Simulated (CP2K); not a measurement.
## A short convergence ladder for Se (P3_121, 3 atoms in the cell)

```
CELL_PARAMETERS angstrom
      4.38311     0.00000     0.00000
     -2.19156     3.79589     0.00000
      0.00000     0.00000     4.96485
ATOMIC_POSITIONS crystal
  Se 0.00000 0.22500 0.66667
  Se 0.77500 0.77500 0.00000
  Se 0.22500 0.00000 0.33333
```

Base method: LDA (Pade form), GPW, DZVP-MOLOPT-SR-GTH basis, GTH-PADE potentials (GTH_POTENTIALS) (CP2K).

Base settings: CUTOFF = 400 Ry; REL_CUTOFF = 40 Ry; SMEAR/METHOD = FERMI_DIRAC; ELECTRONIC_TEMPERATURE = 116.05 K; KPOINTS/SCHEME = MONKHORST-PACK 5 5 3; XC_FUNCTIONAL = PADE; Se/BASIS_SET = DZVP-MOLOPT-SR-GTH-q6; Se/POTENTIAL = GTH-PADE-q6; METHOD = GPW; EPS_DEFAULT = 1e-10.

Core times come from one kind of shared machine, to one figure; runs under 30 s give none.

**The size of the supercell around a displaced atom**

On Se (P3_121, 3 atoms in the cell), and larger cells.

Steps: 1 x 1 x 1 supercell, one Se atom moved by 0.02 angstrom along z; 2 x 1 x 1 supercell, one Se atom moved by 0.02 angstrom along z; then 2 x 2 x 1, 2 x 2 x 2, 3 x 2 x 2 and 3 x 3 x 2. The k-meshes are 5 x 5 x 3, 3 x 5 x 3, 3 x 3 x 3, 3 x 3 x 2, 2 x 3 x 2 and 2 x 2 x 2, the last three Γ-centred. They are thinned only roughly in proportion, so the changes along the ladder, above all from 12 to 24 atoms, mix the effect of cell size with that of the mesh.

Only quantities that move along the ladder and can be compared are tabulated.

| atoms | largest change of a force by the displacement (eV/Å) | core time / last (rough) |
|---|---|---|
| 3 | 0.1869 | – |
| 6 | 0.1823 | – |
| 12 | 0.1810 | – |
| 24 | 0.1728 | 0.4 |
| 36 | 0.1732 | 0.5 |
| 54 | 0.1732 | 1 |

Smallest size that holds the largest change of a force by the displacement within 0.005 eV/Å of the last step, with all finer ones: 24, at about 0.4 of the last step's time; the step before is off by 0.0078 eV/Å.

On the base run: the starting cell has typed, rounded lattice constants, without a prior relaxation at this level. Its lattice was rescaled by up to half a per cent. Values carry the incompleteness of an atom-centred basis.
